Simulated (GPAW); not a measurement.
GPAW run on FeAl (P1, 2 atoms in the cell): self-consistent single point

Method of the run: PBE, GPAW PAW datasets PBE (gpaw-data 1.0.1) (plane waves; GPAW).

Input:

```python
from ase import Atoms
from ase.units import GPa
from gpaw import GPAW

atoms = Atoms(['Al', 'Fe'],
              cell=[[2.910000, 0.000000, 0.000000],
                    [0.000000, 2.910000, 0.000000],
                    [0.000000, 0.000000, 2.910000]],
              positions=[[1.432564, 1.456982, 1.470353],
                         [0.022436, -0.001982, -0.015353]],
              pbc=True)

calc = GPAW(mode={'name': 'pw', 'ecut': 850},
            xc='PBE',
            kpts={'size': (10, 10, 10), 'gamma': True},
            occupations={'name': 'methfessel-paxton', 'width': 0.136, 'order': 0},
            nbands=-8,
            symmetry={'symmorphic': False, 'tolerance': 0.0005},
            maxiter=120,
            txt='-')

atoms.calc = calc

energy = atoms.get_potential_energy()
print('Energy (eV):', round(energy, 6))
forces = atoms.get_forces()
print('Forces (eV/Ang):')
print(forces.round(5))
stress = atoms.get_stress()
print('Stress (GPa, Voigt):', (stress / GPa).round(4))
```

Output, abridged:

```
Input parameters:
  kpts: {gamma: True,
         size: (10, 10, 10)}
  maxiter: 120
  mode: {ecut: 850,
         name: pw}
  nbands: -8
  occupations: {name: methfessel-paxton,
                order: 0,
                width: 0.136}
  symmetry: {symmorphic: False,
             tolerance: 0.0005}
  xc: PBE

species:
  Al:
    name: Aluminium
    Z: 13.0
    valence: 3
    core: 10
    charge: 0.0
    file: Al.PBE.gz

    # Using partial waves for Al as LCAO basis

  Fe:
    name: Iron
    Z: 26.0
    valence: 8
    core: 18
    charge: 0.0
    file: Fe.PBE.gz

    # Using partial waves for Fe as LCAO basis

Reference energy: -41222.877865  # eV

Spin-paired calculation

Convergence criteria:
 Maximum [total energy] change in last 3 cyles: 0.0005 eV / valence electron
 Maximum integral of absolute [dens]ity change: 0.0001 electrons / valence electron
 Maximum integral of absolute [eigenst]ate change: 4e-08 eV^2 / valence electron
 Maximum number of scf [iter]ations: 120

Symmetries present (total): 1
Symmetries with fractional translations: 0
1000 k-points: 10 x 10 x 10 Monkhorst-Pack grid + [1/20,1/20,1/20]
504 k-points in the irreducible part of the Brillouin zone
       k-points in crystal coordinates                weights
   0:     0.00000000    0.00000000    0.00000000          1/1000
   1:     0.00000000    0.00000000    0.10000000          2/1000
   2:     0.00000000    0.00000000    0.20000000          2/1000
   [... 7 lines left out ...]
          ...
 503:     0.50000000    0.50000000    0.50000000          1/1000

Wave functions: Plane wave expansion
  Cutoff energy: 850.000 eV
  Number of coefficients (min, max): 1357, 1406
  Pulay-stress correction: 0.000000 eV/Ang^3 (de/decut=0.000000)

Occupation numbers: Methfessel-Paxton:
  width: 0.1360  # eV
  order: 0

Eigensolver

Densities:
  Coarse grid: 20*20*20 grid
  Fine grid: 40*40*40 grid
  Total Charge: 0.000000

Density mixing:
  Method: separate
  Backend: pulay
  Linear mixing parameter: 0.05
  old densities: 5
  Damping of long wavelength oscillations: 50

Hamiltonian:
  XC and Coulomb potentials evaluated on a 40*40*40 grid
  External potential:
    NoExternalPotential

XC parameters: PBE with 2 nearest neighbor stencil

Number of atoms: 2
Number of atomic orbitals: 13
Number of bands in calculation: 13
Number of valence electrons: 11
Bands to converge: occupied

Density initialized from atomic densities
  13 bands from LCAO basis set

Atomic positions and initial magnetic moments

Positions:
   0 Al     1.432564    1.456982    1.470353    ( 0.0000,  0.0000,  0.0000)
   1 Fe     0.022436   -0.001982   -0.015353    ( 0.0000,  0.0000,  0.0000)

Unit cell:
           periodic     x           y           z      points  spacing
  1. axis:    yes    2.910000    0.000000    0.000000    20     0.1455
  2. axis:    yes    0.000000    2.910000    0.000000    20     0.1455
  3. axis:    yes    0.000000    0.000000    2.910000    20     0.1455

  Lengths:   2.910000   2.910000   2.910000
  Angles:   90.000000  90.000000  90.000000

Effective grid spacing dv^(1/3) = 0.1455

     iter     time        total  log10-change:
                         energy   eigst   dens
iter:   1 --:--:--   -13.357736
iter:   2 --:--:--   -13.362437   -0.82  -1.25
iter:   3 --:--:--   -13.342222   -1.76  -1.25
iter:   4 --:--:--   -13.381473   -1.92  -1.32
iter:   5 --:--:--   -13.388248   -1.77  -1.60
iter:   6 --:--:--   -13.391809   -3.42  -1.79
iter:   7 --:--:--   -13.349980   -2.44  -1.75
iter:   8 --:--:--   -13.349591   -3.88  -2.59
iter:   9 --:--:--   -13.349638c  -5.25  -2.93
iter:  10 --:--:--   -13.349553c  -4.99  -2.90
iter:  11 --:--:--   -13.349558c  -5.93  -3.51
iter:  12 --:--:--   -13.349556c  -7.16  -3.77
iter:  13 --:--:--   -13.349555c  -7.25  -3.82
iter:  14 --:--:--   -13.349552c  -6.86  -3.87
iter:  15 --:--:--   -13.349552c  -7.54c -4.01c

Converged after 15 iterations.

Dipole moment: (-0.382253, 0.033839, 0.261871) |e|*Ang

Energy contributions relative to reference atoms: (reference = -41222.877865)

Kinetic:        +10.258403
Potential:       -6.806290
External:        +0.000000
XC:             -16.872038
Entropy (-ST):   -0.027370
Local:           +0.084057
SIC:             +0.000000
--------------------------
Free energy:    -13.363237
Extrapolated:   -13.349552

Showing only first 2 kpts
 Kpt  Band  Eigenvalues  Occupancy
  0     3      9.10397    0.14108
  0     4      9.10678    0.13334
  0     5      9.10761    0.13114
  0     6     15.17630    0.00000

  1     3      8.99251    0.75445
  1     4      8.99439    0.73966
  1     5      9.11795    0.10583
  1     6     13.83424    0.00000

Fermi level: 8.96243

No gap
No difference between direct/indirect transitions
Energy (eV): -13.349552

Forces in eV/Ang:
  0 Al    0.32567   -0.02894   -0.22358
  1 Fe   -0.32489    0.02887    0.22304

Stress tensor:
     0.035468     0.000162     0.001249
     0.000162     0.034639    -0.000111
     0.001249    -0.000111     0.035025
Stress (GPa, Voigt): [ 5.6827  5.5498  5.6117 -0.0178  0.2001  0.0259]
```

The run converged in 15 iterations. GPAW prints stress with tension positive.

The starting cell has typed, rounded lattice constants, without a prior relaxation at this level. Its atoms were displaced at random from the sites of space group no. 221. Spin polarisation is off. With a pressure of about -6 GPa the cell is away from its equilibrium volume at this level.

Cost on one core of a shared machine: roughly 3 min.
